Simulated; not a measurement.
Functionals compared on Cl on the 1x1 (0001) surface of Ti3Al (cut with top plane Al + 3 Ti), one in a 1x1 cell, started at the site 'hollow Al-Ti-Ti over Ti at depth 2.3 Å', in the program (plane waves, PAW). The structure was relaxed with PBE; the other rows are single points on it, each with its references at the same level. Cutoff 420 eV (500 eV for r2SCAN).

Host crystal: Ti3Al, a metal or without a clear band gap (PBE).

Set-up: 17 atoms, 7.1 Å thick at the start under the adsorbate (thin: gaps and levels are the slab's own); mesh 6x6x1; 0.1 eV smearing; dipole correction on; 8 atoms held, the rest relaxed; start symmetry kept, larger cells not searched; no spin, no spin-orbit, no U, no dispersion correction. At the end it is bonded to 3 Ti. In PBE it is, or lies within 0.03 eV of, the lowest of the starts that converged. These notes are the PBE run's. Adsorption energies are against ½ Cl2(g). A negative adsorption energy means that the adsorbate is more stable on the surface than in its reference.

```json
[
 {"functional": "PBE", "adsorption energy (eV)": "-3.57", "work function of the top face (eV)": "4.33", "change of the work function (eV)": "0.03", "rough cost of the single point": "–"},
 {"functional": "RPBE", "adsorption energy (eV)": "(withheld)", "work function of the top face (eV)": "(withheld)", "change of the work function (eV)": "(withheld)", "rough cost of the single point": "about 70 core-seconds (a rough figure)"},
 {"functional": "r2SCAN", "adsorption energy (eV)": "-4.00", "work function of the top face (eV)": "4.36", "change of the work function (eV)": "0.00", "rough cost of the single point": "roughly 2.8 core-minutes"}
]
```

Q: Complete the blanks.

A: 
- RPBE, adsorption energy (eV): -3.34
- RPBE, work function of the top face (eV): 4.22
- RPBE, change of the work function (eV): 0.04

The program is an electronic-structure code.
